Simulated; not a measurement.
For TiCu (P4/nmm, No. 129), PBEsol (plane waves, PAW) gives:

```
Quantity                          Value
------------------------------  -------
equilibrium lattice constant a  3.077 Å
lattice parameter c             5.840 Å
```

Question: What does HSE06 (PAW) give for the same quantities?

Answer: 
- lattice constant a: 3.107 Å (rises by 1.0 %)
- lattice parameter c: 5.905 Å (rises by 1.1 %)

Changes are worked out from the printed values.

Unless a cell is named, each level is at its own relaxed cell (PBEsol 13.83, HSE06 14.25 Å³/atom).

Caveats: hybrids on metals are sensitive to the k mesh and can open a false gap (HSE06). The program's density-functional and Hartree–Fock values are scalar-relativistic unless marked +SOC, with PAW data made under PBE.

The program is a code for electronic structure.
